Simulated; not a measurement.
Consider PtS₂ in the CdI2 type structure (space group P-3m1, No. 164; layered, stacked along the Cartesian z axis).

```
PtS2
1.0
    3.58364     0.00000     0.00000
   -1.79182     3.10352     0.00000
    0.00000     0.00000     4.65679
Pt S
1 2
Cartesian
  0.00000   0.00000   0.00000
  1.79182   1.03451   1.20599
  0.00000   2.06901   3.45081
```

The values are results of Kohn–Sham DFT with the PBE-D3(BJ) functional, run with PAW and 420 eV plane waves, no spin-orbit coupling, not measurements.

Before the change:

| Property | Result |
|---|---|
| Band gap | zero |
| Gap character | absent |

The change: an isotropic linear strain of +2.50 %, atoms relaxed at fixed cell.

### Question
What does the calculation give for the energy relative to the base after the change?

### Answer
The energy rises by 23 meV/atom.

### Question
Predict the new valence-band top at Γ.

### Answer
The valence-band top at Γ (three highest levels, from the VBM) comes out as 0.00, -1.48, -1.48 eV.

### Question
How does this affect the band gap?

### Answer
The band gap becomes 0.23 eV (base: zero).

### Question
Estimate the effect on the gap character.

### Answer
The gap character becomes indirect, Γ → H–A (53 % along) (base: absent).

With Pt present, leaving out spin-orbit coupling can change the band edges. No phonon test of stability was made. All final runs are without spin polarisation. The zero or small gap of PtS2 can change with the level of theory.
